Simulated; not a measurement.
# A computed series for BN: point defects

Consider a 16-atom supercell of BN in the wurtzite structure (space group P6_3mc, No. 186) at its relaxed geometry.

```xyz
16
Lattice="5.1091 0.0000 0.0000 -2.5545 4.4246 0.0000 2.5545 4.4246 4.2246" Properties=species:S:1:pos:R:3 pbc="T T T"
B      3.8318     5.1620     4.2242
B      2.5545     7.3743     4.2242
B      6.3863     5.1620     4.2242
B      5.1091     7.3743     4.2242
B      2.5545     5.8994     2.1119
B      3.8318     3.6871     2.1119
B      0.0000     5.8994     2.1119
B      1.2773     3.6871     2.1119
N      3.8318     5.1620     2.6416
N      5.1091     2.9497     2.6416
N      1.2773     5.1620     2.6416
N      2.5545     2.9497     2.6416
N      0.0000     1.4749     0.5293
N     -1.2773     3.6871     0.5293
N      2.5545     1.4749     0.5293
N      1.2773     3.6871     0.5293
```

One neutral defect a cell, atoms relaxed at fixed cell.

Level of theory: Kohn–Sham DFT with the PBE functional, run with PAW and 420 eV plane waves, no spin-orbit coupling.

```json
[
 {"case": "perfect supercell", "largest displacement of a host atom from its site in the perfect cell": "–", "pressure": "0.0 GPa"},
 {"case": "H interstitial (started 1.63 Å from the nearest host atom), symmetric start", "largest displacement of a host atom from its site in the perfect cell": "0.04 Å", "pressure": "10.1 GPa"},
 {"case": "Bi on a N site, symmetric start", "largest displacement of a host atom from its site in the perfect cell": "0.57 Å", "pressure": "89.3 GPa"},
 {"case": "N vacancy", "largest displacement of a host atom from its site in the perfect cell": "0.13 Å", "pressure": "-0.7 GPa"}
]
```

The magnetic state is the one reached from the starting moments; the real material's order can differ, and small cells can't hold many antiferromagnetic ones. In so small a cell the defect repeats every few ångströms: this is an ordered compound, not a dilute defect. The mesh was chosen for an insulator and is coarse for the gapless case. Defects with a symmetric start kept the site's symmetry and may sit on a saddle; the others started slightly shaken. Starting moments died away, wholly or in part, for Bi on a N site and N vacancy; another magnetic solution may exist.
